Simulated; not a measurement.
We consider L1₀ (CuAu-type) FePd, described by HSE06-D3(BJ) (plane waves, PAW).

Numerical settings: plane-wave cutoff 460 eV, 10×10×8 k mesh (along the axes of the cell as run), Fermi–Dirac smearing 0.05 eV, spin-polarised with parallel moments, scalar-relativistic PAW data made under PBE.

Computed at the level's own relaxed cell.

**Question.** Predict the equilibrium lattice constant a (two-atom tetragonal cell), lattice parameter c (two-atom tetragonal cell) and magnetic moment (largest site, within a sphere).

**Answer.** 
* **equilibrium lattice constant a (two-atom tetragonal cell)**: 2.703 Å
* **lattice parameter c (two-atom tetragonal cell)**: 3.698 Å
* **magnetic moment (largest site, within a sphere)**: 3.44 μB

Moments are spin moments.

The computed numbers hold no vibrational or temperature effects.

The program is a first-principles code.
